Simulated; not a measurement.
The parent structure is BAs in the zinc blende structure (space group F-43m, No. 216; a = 4.768 Å). Axes: x, y, z lie along the cube axes.

It is then changed as follows: the cell is stretched by 2.08 % along y with no lateral relaxation; the atoms relax in the strained cell.

Levels (PAW): PBEsol (420 eV, spin-orbit coupling left out); r2SCAN (500 eV, spin-orbit coupling left out); HSE06 (420 eV, no spin-orbit coupling).

One geometry, relaxed with PBEsol, under each level:

```tsv
level	band gap	lowest conduction level above the VBM at special points	electron mass	pressure
PBEsol	0.95 eV	X 1.18 eV; M 1.44 eV; S 2.11 eV; S₀ 2.11 eV	1.1 mₑ along k, 0.21 mₑ across (off the special points)	-2.77 GPa
r2SCAN	1.23 eV	X 1.48 eV; M 1.72 eV; S 2.45 eV; S₀ 2.45 eV	1.0 mₑ along k, 0.21 mₑ across (off the special points)	-1.45 GPa
HSE06	(withheld)	(withheld)	–	–
```

Question: Give the withheld HSE06 results.

Answer: 
- HSE06, band gap: 1.68 eV
- HSE06, lowest conduction level above the VBM at special points: X 1.93 eV; M 2.17 eV; S 2.91 eV; Γ 3.98 eV

Single points use the geometry relaxed with PBEsol. Their cutoffs differ, which shifts pressures a little. The hybrid gap comes from the SCF mesh plus the semilocal run's edge points and a few special points and is an upper bound. Masses are band curvatures over ±0.01 Å⁻¹ around the edge. Along k means along the line from Γ to the band edge. No phonon test of stability was made. Labels are those of the standard path for the cell's own space group.
